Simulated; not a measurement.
Worked example: self-consistent single point of a (001) slab of Lu (cut from a parent of space group no. 194; 4 atoms in the cell) in the unnamed code.

Computed with PBE (plane waves, PAW; the unnamed code).

```yaml
crystal:
  lattice:
    - [3.48250, 0.00000, 0.00000]
    - [-1.74125, 3.01593, 0.00000]
    - [0.00000, 0.00000, 22.28341]
  atoms:
    - { symbol: Lu, position: [0.66667, 0.33333, 0.43805] }
    - { symbol: Lu, position: [0.33333, 0.66667, 0.31413] }
    - { symbol: Lu, position: [0.66667, 0.33333, 0.68586] }
    - { symbol: Lu, position: [0.33333, 0.66667, 0.56196] }
```

Reference input (self-consistent single point, DFT, PBE, plane waves, default PAW files): basis.ecutwfc = 420 eV; kpoints.mp_grid.grid = 10 10 1; hamiltonian.xc = pbe; hamiltonian.pseudopotentials = {kind: paw} (the program's default PAW files); scf.occupations.method = gaussian; scf.occupations.width = 0.1 eV. This run's input differs from it in these lines:

Unnamed-code input:
```diff
@@ -15,3 +15,3 @@
   mp_grid:
-    grid: [10, 10, 1]
+    grid: [28, 28, 1]
 hamiltonian:
```

Output (repeated stretches shortened):

```
SCF iter   1: F=—  HF=-58928.217241 eV  |F-HF|=—  |Δ(HF+E_count)|=         —  Δρ=2.91e-3  dr2=3.54e-2  ethr=1.77e-3  ⟨swp⟩=8.2  Hψ=19112  notcnv=0
all-band conjugate gradients solve this SCF's bands
preconditioner: auto → LDOS
SCF iter   2: F=—  HF=-58928.207525 eV  |F-HF|=—  |Δ(HF+E_count)|=   9.72e-3  Δρ=1.88e-3  dr2=1.07e-2  ethr=3.54e-5  ⟨swp⟩=3.7  Hψ=13932  notcnv=0  defer=272
   [... lines left out ...]
SCF iter   8: F=—  HF=-58928.198835 eV  |F-HF|=—  |Δ(HF+E_count)|=   7.50e-6  Δρ=2.08e-5  dr2=1.24e-6  ethr=1.64e-8  ⟨swp⟩=3.0  Hψ=9084  notcnv=0  defer=136
SCF iter   9: F=—  HF=-58928.198835 eV  |F-HF|=—  |Δ(HF+E_count)|=   5.26e-7  Δρ=1.03e-5  dr2=6.55e-7  ethr=1.24e-9  ⟨swp⟩=3.8  Hψ=12101  notcnv=0  defer=136
SCF iter  10: F=—  HF=-58928.198835 eV  |F-HF|=—  |Δ(HF+E_count)|=   6.80e-8  Δρ=5.47e-6  dr2=1.07e-7  ethr=6.55e-10  ⟨swp⟩=3.0  Hψ=8444  notcnv=0  defer=136
SCF iter  11: F=-58928.198835 eV  HF=-58928.198835 eV  |F-HF|=2.74e-9  |Δ(HF+E_count)|=   2.63e-8  Δρ=1.85e-6  dr2=2.44e-8  ethr=1.00e-10  ⟨swp⟩=13.9  Hψ=29091  notcnv=0
SCF 1 converged in 11 iterations: F = -58928.198835 eV  dr2 = 2.44e-8
Free energy (F): -58928.198835 eV
Internal energy: -58928.149895 eV  (E = F + TS)
E sigma→0 (E₀):  -58928.174365 eV
Entropy (-TS):   -0.048940 eV (-12.235 meV/atom)
Fermi energy:    5.286632 eV
--- Forces (eV/Å), atoms counted from 1 ---
  atom   1  Lu     0.00000000     0.00000000    -0.13981221
  atom   2  Lu     0.00000000    -0.00000000     0.12668146
  atom   3  Lu     0.00000000     0.00000000    -0.12668146
  atom   4  Lu    -0.00000000    -0.00000000     0.13981221
--- Stress (GPa, compression-positive) ---
       -0.619128       0.000000       0.000000
        0.000000      -0.619128       0.000000
        0.000000       0.000000      -0.454054
  P = ⅓ Tr σ = -0.5641 GPa (-5.641 kbar)
  The stress holds the Pulay correction. Without it, at fixed plane waves, as pw.x and ABINIT print it: P = -0.5854 GPa
```

The run converged in 11 iterations. Against the reference run the free energy is nearly the same (within 1 meV/atom) and the largest force goes from 0.146 to 0.140 eV/Å.

The starting cell has typed, rounded lattice constants, without a prior relaxation at this level. The slab is cut from that crystal, and its faces are unrelaxed. Its lattice was rescaled by up to half a per cent. Spin-orbit coupling is off.

Cost on one core of a shared machine: roughly 60 s.
